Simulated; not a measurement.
Consider InAs in the zinc blende structure (space group F-43m, No. 216; a = 6.186 Å). Axes: x, y, z lie along the cube axes.

The values are results of an electronic-structure code, PBE, PAW, cutoff 420 eV, spin-orbit coupling left out, not measurements.

Strains are applied to the cell and any free atomic positions relax; under biaxial strain the out-of-plane vector relaxes too.

One change was made to it. Results:

```json
[
 {"quantity": "energy relative to the base (free energy F)", "base": "0 meV/atom", "after": "+7.4 meV/atom"},
 {"quantity": "pressure (mean of the normal stresses, compression positive)", "base": "0.0 GPa", "after": "-1.0 GPa"},
 {"quantity": "volume per atom", "base": "29.59 Å³", "after": "30.26 Å³"}
]
```

Which change produced these results?
A. biaxial strain −3.00 %, plane normal [001], relaxed out of plane
B. biaxial strain −1.00 %, plane normal [001], relaxed out of plane
C. biaxial strain +2.50 %, plane normal [001], relaxed out of plane
D. biaxial strain +0.50 %, plane normal [001], relaxed out of plane

C, biaxial strain +2.50 %, plane normal [001], relaxed out of plane. For comparison, the energy relative to the base in the other runs: biaxial strain −1.00 %, plane normal [001], relaxed out of plane gives +1.3 meV/atom; biaxial strain −3.00 %, plane normal [001], relaxed out of plane gives +12 meV/atom; biaxial strain +0.50 %, plane normal [001], relaxed out of plane gives +0.3 meV/atom.

A case with no gap was solved on a k-mesh chosen for an insulator, which is coarse for it. No phonon test of stability was made. All final runs are without spin polarisation.
